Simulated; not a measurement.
Effect of tensor shear ε_xy = +0.29 % on K2Te

Consider K2Te in the anti-fluorite structure (space group Fm-3m, No. 225; a = 8.091 Å). Axes: x, y, z lie along the cube axes.

Modification: tensor shear ε_xy = +0.29 % (engineering shear γ = 0.0058); the atoms relax in the strained cell.

All numbers come from PBEsol, PAW, 420 eV (spin-orbit coupling left out). Settings: 7×7×7 k-points, 0.05 eV Fermi–Dirac smearing.

- Volume per atom: 44.14 Å³ (base 44.14 Å³)
- Space group: Immm (No. 71) (base Fm-3m (No. 225))
- Energy relative to the base (free energy F): 0.0 meV/atom
- Pressure (mean of the normal stresses, compression positive): 0.01 GPa (base 0.01 GPa)
- Band gap: 2.16 eV (base 2.16 eV)
- Gap character: indirect, S → Γ
- Smallest direct gap: 2.22 eV (base 2.23 eV)
- Electron mass: 0.29 mₑ (at Γ) (base 0.29 mₑ (at Γ))
- Valley order (the lowest conduction-band minima on the path, energy above the VBM, named in the base's zone): Γ 2.16 eV; X along [001] 3.07 eV; X along [100] 3.07 eV (base Γ 2.16 eV; X along ⟨100⟩ 3.07 eV)
- Stress (xx, yy, zz, yz, xz, xy; compression positive): (0.01, 0.01, 0.01, 0.00, 0.00, -0.04) GPa

Cost of the whole job for the changed cell (relaxation, final SCF and bands): roughly 60 core-seconds.

With Te present, leaving out spin-orbit coupling can change the band edges. Effective masses come from finite differences of ±0.01 Å⁻¹. No phonon test of stability was made. Labels are those of the standard path for the cell's own space group.
